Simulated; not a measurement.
**P: P interstitial (started 1.93 Å from the nearest host atom)**

The reference is an 8-atom supercell of P in the black-P type structure (space group Cmce, No. 64; a = 3.323 Å, b = 10.194 Å, c = 4.163 Å; layered, stacked along the Cartesian y axis) at its relaxed geometry.

The change: a neutral P interstitial (started 1.93 Å from the nearest host atom), atoms relaxed at fixed cell, starting from a slightly rattled geometry.

Level of theory: PBE-D3(BJ)/PAW, no SOC, earlier PAW set. Settings: 7×7×7 k-points, 0.05 eV Fermi–Dirac smearing.

```json
[
 {"quantity": "pressure", "base": "0.0 GPa", "changed": "7.0 GPa", "shift": "+6.93 GPa"},
 {"quantity": "largest displacement of a host atom from its site in the perfect cell", "base": "–", "changed": "0.91 Å", "shift": "–"},
 {"quantity": "final site of the added atom", "base": "–", "changed": "6 P at 2.11–2.71 Å", "shift": "–"}
]
```

The cell is small, so the values are those of an ordered compound at a high defect concentration; dilute-limit values will differ. The defect cell is not spin-polarised.
